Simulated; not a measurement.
## VO2: alloy series

Base system: VO$_{2}$ in the rutile structure (space group P4_2/mnm, No. 136; a = 4.540 Å, c = 2.830 Å; ferromagnetic).

The other end (x = 1) is CrO2 in the rutile structure (space group P4_2/mnm, No. 136; ferromagnetic): 9.41 Å³/atom, gap zero.

Cr replaces a fraction x of V; each row is one arrangement (x, atoms in the cell, starting space group or random), fully relaxed.

Method: r2SCAN, PAW, cutoff 500 eV, no spin-orbit coupling.

Notes on the quantities. mixing energy: to 0.01 eV only: unlike meshes or grids; deviation of the volume from the linear: Vegard-type) interpolation.

```csv
variant,mixing energy,deviation of the volume from the linear,density
base,–,–,4.72 g/cm³
"x(Cr) = 0.25, 12 atoms, Immm",-0.03 eV/atom,+0.5 %,4.75 g/cm³
"x(Cr) = 0.5, 12 atoms, Pmn2_1",-0.03 eV/atom,+1.0 %,4.78 g/cm³
"x(Cr) = 0.5, 12 atoms, P-42_1m",-0.05 eV/atom,+1.3 %,4.77 g/cm³
```

Each cell is one ordered arrangement of few atoms, which overstates ordering effects compared with a random alloy. Stability against distortions was not tested. No Hubbard U is applied and the magnetic state is the run's own (V3CrO8 ferromagnetic; CrO2 ferromagnetic; VCrO4 ferromagnetic); small cells can't hold the antiferromagnetic order that many such compounds have, so gaps and moments can be off. A zero or small gap of VCrO4 can be the functional's error rather than a property of the material.
